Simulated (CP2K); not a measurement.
# Short convergence ladders for Zn (P-3m1, 2 atoms in the cell)

```
Zn
1.0
    2.67330     0.00000     0.00000
   -1.33665     2.31515     0.00000
    0.00000     0.00000     4.97475
Zn
2
Direct
  0.33333   0.66667   0.26005
  0.66667   0.33333   0.75000
```

Base method: PBE, GPW, DZVP-MOLOPT-SR-GTH basis, GTH-PBE potentials (GTH_POTENTIALS) run with CP2K.

Base settings: CUTOFF = 600 Ry; REL_CUTOFF = 40 Ry; SMEAR/METHOD = FERMI_DIRAC; ELECTRONIC_TEMPERATURE = 1160.45 K; KPOINTS/SCHEME = MONKHORST-PACK 5 5 3; XC_FUNCTIONAL = PBE; Zn/BASIS_SET = DZVP-MOLOPT-SR-GTH; Zn/POTENTIAL = GTH-PBE-q12; METHOD = GPW; EPS_DEFAULT = 1e-10.

Core times come from one kind of shared machine, to one figure; runs under 30 s give none.

**The cutoff of the density grid**

The mesh stays at the base's, so the ladder's end is converged at best in this setting alone.

Only quantities that move along the ladder and can be compared are tabulated.

```tsv
CUTOFF	free energy less the last step's (meV/atom)	pressure (GPa)	largest difference of a force vector from the last step's (eV/Å)	core time / last (rough)
330 Ry	5.16	0.89	0.086	0.7
540 Ry	1.12	0.36	0.097	0.6
600 Ry	0.29	0.39	0.069	0.6
1440 Ry	0.00	0.36	0.000	1
```

Coarsest CUTOFF that holds the free energy within 1 meV/atom of the last step, with all finer ones: 600 Ry; the step before is off by 1.1 meV/atom.

Coarsest CUTOFF that holds the forces within 0.02 eV/Å: not settled: the last two steps still differ by 0.069 eV/Å, over half the tolerance, so the ladder does not show it.

Coarsest CUTOFF that holds the pressure within 0.1 GPa of the last step, with all finer ones: 540 Ry; the step before is off by 0.53 GPa.

**The setting basis**

Level: DFT PBE, GPW, GTH-PBE potentials, from GTH_POTENTIALS for the SR-GTH sets and from POTENTIAL_UZH for the PBE-GTH-q12 sets.

Moved along: Zn/BASIS_SET, and with its family the file of the potentials. Steps between the two families thus show more than the size of the basis.

The second cell is the first with its lattice scaled by 0.98.

The mesh stays at the base's, so the ladder's end is converged at best in this setting alone.

The sets are ordered by size and need not be nested.

Only quantities that move along the ladder and can be compared are tabulated.

```tsv
basis (functions)	energy of the compressed cell less the first (meV/atom)	pressure (GPa)	largest difference of a force vector from the last step's (eV/Å)	core time / last (rough)
SZV-MOLOPT-SR-GTH (18)	34.17	2.97	0.030	–
DZVP-MOLOPT-PBE-GTH-q12 (50)	15.84	0.27	0.003	0.8
DZVP-MOLOPT-SR-GTH (50)	16.57	0.39	0.008	0.5
TZVP-MOLOPT-PBE-GTH-q12 (68)	15.91	0.26	0.002	2
TZVP-MOLOPT-SR-GTH (68)	17.55	0.54	0.000	0.4
TZV2P-MOLOPT-PBE-GTH-q12 (82)	15.93	0.27	0.002	2
TZV2P-MOLOPT-SR-GTH (82)	17.64	0.55	0.000	1
```

Coarsest basis (functions) that holds the forces within 0.02 eV/Å of the last step, with all finer ones: DZVP-MOLOPT-PBE-GTH-q12 (50); the step before is off by 0.030 eV/Å.

Coarsest basis (functions) that holds the pressure within 1 GPa of the last step, with all finer ones: DZVP-MOLOPT-PBE-GTH-q12 (50); the step before is off by 2.4 GPa.

Coarsest basis (functions) that holds the energy of the compressed cell less the first within 2 meV/atom: not settled: the last two steps still differ by 1.7 meV/atom, over half the tolerance. They belong to different families, though; within each family the TZVP and TZV2P sets nearly agree.

**The setting eps default**

The mesh stays at the base's, so the ladder's end is converged at best in this setting alone.

Only quantities that move along the ladder and can be compared are tabulated.

```tsv
EPS_DEFAULT	free energy less the last step's (meV/atom)	pressure (GPa)	core time / last (rough)
1e-07	0.93	0.49	–
1e-08	0.07	0.40	–
1e-10	0.00	0.39	0.4
1e-12	0.00	0.39	0.6
1e-14	0.00	0.39	1
```

Coarsest EPS_DEFAULT that holds the pressure within 0.05 GPa of the last step, with all finer ones: 1e-08; the step before is off by 0.10 GPa.

Coarsest EPS_DEFAULT that holds the free energy within 0.5 meV/atom of the last step, with all finer ones: 1e-08; the step before is off by 0.93 meV/atom.

On the base run: the starting cell has typed, rounded lattice constants, without a prior relaxation at this level. Its lattice was rescaled by up to half a per cent. One atom was moved a little off its site on purpose. Values carry the incompleteness of an atom-centred basis. Without a gap this mesh is coarse (it stands for a supercell whose shortest vector is 13 Å).

Left out of this page: 3 runs of the series unsound by tests on forces, stress, charge or solver warnings.
